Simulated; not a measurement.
Sb on the Sr site (Sb_Sr) in rock-salt SrO (start: the Sr site; 64-site cell, 2×2×2 shifted sampling). These are PBE, PAW (plane waves to 420 eV) values and carry that method's errors. Total energies of the localised charge states, counted from that of charge +1, and their image corrections (point charge with alignment); the host's valence-band maximum lies at 7.603 eV on the cells' energy zero and its gap is 3.33 eV.

| charge | moment (μB) | E − E(first) (eV) | correction (eV) |
|---|---|---|---|
| +1 | not spin-polarised | 0.000 | 0.151 |
| 0 | 1.0 | 10.959 | 0.000 |
| −1 | not spin-polarised | 21.178 | 0.044 |

### Question
Derive the transition levels above the valence-band maximum and say which of them are thermodynamic.

### Answer
A level is the Fermi energy at which two charges have equal formation energy: ε(q/q′) = [E(q′) + corr(q′) − E(q) − corr(q)] / (q − q′) − E_VBM.
ε(+1/0) = [(10.959 + 0.000) − (0.000 + 0.151)] / 1 − 7.603 = 3.21 eV
ε(0/−1) = [(21.178 + 0.044) − (10.959 + 0.000)] / 1 − 7.603 = 2.66 eV
Charge 0 lies above the lower envelope where its neighbours cross, so the level that counts is ε(+1/−1) = [(21.178 + 0.044) − (0.000 + 0.151)] / 2 − 7.603 = 2.93 eV.
Thermodynamic levels at least 0.1 eV inside the gap: (+1/−1) at 2.93 eV. They hold to tenths of an eV in this cell and for the spin states listed: charge −1 was run only without spin polarisation, and a triplet, which two 5p electrons on Sb could form, would move (+1/−1) down if it lay lower. Charges with a result: +1, 0, −1. Others weren't obtained, and one of them could lie lower, also by skipping a charge. Flagged in the runs: a strain field that reaches the edge of the cell.
